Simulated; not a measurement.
**(Si,Ge): GeSi$_{2}$**

A 54-atom cell of (Si,Ge) started in the diamond structure, site fractions Si 0.667, Ge 0.333, short-range order +0.08 among the nearest mixed sites of the first mixed sublattice (0 is random, a negative value favours unlike neighbours), space group P1 at the end.

The mixing enthalpy is taken against the end members in the diamond type, relaxed in the same cell and mesh.

Level of theory: PBE (plane waves to 420 eV, PAW). No spin–orbit coupling; PBE gaps are too small against experiment. Its k-point mesh 2×2×2 shifted by 0.5, 0.5, 0.5, Fermi–Dirac width 0.01 eV.

```
Quantity                                                                                          Result
----------------------------------------------------------  --------------------------------------------
volume per atom                                                                                 21.44 Å³
Si–Si bonds (within 1.22 times the sum of covalent radii)   2.379 Å on average, from 2.349 to 2.403 (50)
Ge–Si bonds (within 1.22 times the sum of covalent radii)   2.420 Å on average, from 2.399 to 2.439 (44)
Ge–Ge bonds (within 1.22 times the sum of covalent radii)   2.459 Å on average, from 2.443 to 2.478 (14)
mixing enthalpy per site of the mixed sublattice                                                  15 meV
departure of the mean lattice parameter from Vegard's line                                        -0.2 %
PBE gap over the mesh and listed points off it                                                   0.55 eV
```

```xyz
54
Lattice="-0.0208 8.3241 8.3245 8.3238 -0.0208 8.3244 8.3234 8.3236 -0.0204" Properties=species:S:1:pos:R:3 pbc="T T T"
Ge     0.0332     0.0303     0.0115
Si     2.7991     2.7469     0.0147
Ge     5.5210     5.5126    -0.0481
Si     2.8000     0.0187     2.7505
Si     5.5477     2.7502     2.7615
Ge     8.3317     5.4892     2.7643
Si     5.5318    -0.0363     5.5156
Si     8.3231     2.7486     5.4990
Si    11.1414     5.5339     5.5341
Si    -0.0025     2.7738     2.7789
Si     2.7562     5.4967     2.7698
Ge     5.5401     8.3763     2.7719
Ge     2.7400     2.7444     5.5209
Ge     5.5837     5.5420     5.5458
Si     8.2937     8.3477     5.5575
Si     5.5462     2.7602     8.3640
Ge     8.2731     5.5312     8.3149
Ge    11.1080     8.3313     8.2811
Si    -0.0347     5.5278     5.5213
Si     2.7533     8.3672     5.5493
Si     5.5381    11.0957     5.5446
Si     2.7592     5.5490     8.3633
Si     5.5272     8.3281     8.3157
Si     8.3004    11.0868     8.3046
Ge     5.5343     5.5389    11.1021
Si     8.2825     8.3343    11.1219
Ge    11.0781    11.0850    11.0898
Si     1.4196     1.4188     1.4192
Si     4.1448     4.1247     1.4007
Ge     6.9308     6.9319     1.3744
Si     4.1842     1.3550     4.1300
Si     6.9360     4.0978     4.1454
Ge     9.7376     6.9563     4.1694
Ge     6.9068     1.3941     6.9101
Ge     9.7371     4.1221     6.9084
Si    12.4894     6.9210     6.8730
Si     1.3477     4.1718     4.1357
Ge     4.1094     6.9389     4.1553
Si     6.9501     9.7480     4.1766
Ge     4.1549     4.1524     6.9886
Si     6.9228     6.9842     6.9345
Si     9.6550     9.7091     6.9232
Si     6.9248     4.1036     9.7255
Ge     9.7009     6.9252     9.7500
Si    12.4953     9.7278     9.6820
Ge     1.3955     6.9112     6.9125
Si     4.1570     9.7157     6.9356
Si     6.9394    12.4546     6.8965
Si     4.1335     6.9552     9.6940
Si     6.9172     9.7075     9.7036
Si     9.6979    12.4660     9.6570
Si     6.9357     6.9395    12.5023
Si     9.6732     9.6818    12.4915
Si    12.4816    12.4692    12.5111
```
